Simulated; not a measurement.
```
CELL_PARAMETERS angstrom
      3.89102     0.00000     0.00000
     -1.94551     3.36972     0.00000
      0.00000     0.00000    25.47950
ATOMIC_POSITIONS crystal
  Al 0.00000 0.00000 0.00011
  P  0.00000 0.00000 0.09397
  Al 0.66667 0.33333 0.12509
  P  0.66667 0.33333 0.21869
  Al 0.33333 0.66667 0.24991
  P  0.33333 0.66667 0.34350
  Al 0.00000 0.00000 0.37494
  P  0.00000 0.00000 0.46881
  Al 0.33333 0.66667 0.49992
  P  0.33333 0.66667 0.59350
  Al 0.66667 0.33333 0.62493
  P  0.66667 0.33333 0.71877
  Al 0.33333 0.66667 0.75012
  P  0.33333 0.66667 0.84397
  Al 0.66667 0.33333 0.87509
  P  0.66667 0.33333 0.96867
```

Method: PBE (plane waves to 420 eV, PAW). Scalar-relativistic, without spin–orbit coupling; PBE gaps are too small against experiment. Its k-point mesh 9×9×2, Fermi–Dirac width 0.01 eV.

Q: Which polytype is this, and how does it compare with the cubic form?

A: AlP 8H (hcchchhc), stacking ACBABCBC, hexagonality 50 %, space group P3m1 (a stacking that need not occur in nature); +1.5 meV/atom against 3C, layer spacing over a = 0.8185 (ideal 0.8165).
